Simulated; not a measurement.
The parent structure is AlAs in the zinc blende structure (space group F-43m, No. 216; a = 5.675 Å). Axes: x, y, z lie along the cube axes.

It is then changed as follows: a pure shear with ε_xy = ε_yx = -0.0181; the atoms relax in the strained cell.

Levels (PAW): PBEsol (420 eV, without spin-orbit coupling); r2SCAN (500 eV, scalar-relativistic without spin-orbit coupling); HSE06 (420 eV, without spin-orbit coupling).

One geometry, relaxed with PBEsol, under each level:

```json
[
 {"level": "PBEsol", "band gap": "1.11 eV", "lowest conduction level above the VBM at special points": "X 1.11 eV; T 1.18 eV; Γ 1.71 eV; R 1.74 eV", "pressure": "0.02 GPa"},
 {"level": "r2SCAN", "band gap": "…", "lowest conduction level above the VBM at special points": "…", "pressure": "…"},
 {"level": "HSE06", "band gap": "1.85 eV", "lowest conduction level above the VBM at special points": "X 1.85 eV; T 1.92 eV; Γ 2.68 eV", "pressure": "–"}
]
```

Q: Give the withheld r2SCAN results.

A: 
- r2SCAN, band gap: 1.57 eV
- r2SCAN, lowest conduction level above the VBM at special points: X 1.57 eV; T 1.64 eV; Γ 2.43 eV; R 2.29 eV
- r2SCAN, pressure: 0.15 GPa

Single points use the geometry relaxed with PBEsol. Their cutoffs differ, which shifts pressures a little. HSE06 gaps are upper bounds (no full band path). No phonon test of stability was made. k-point labels follow each cell's own Brillouin zone.
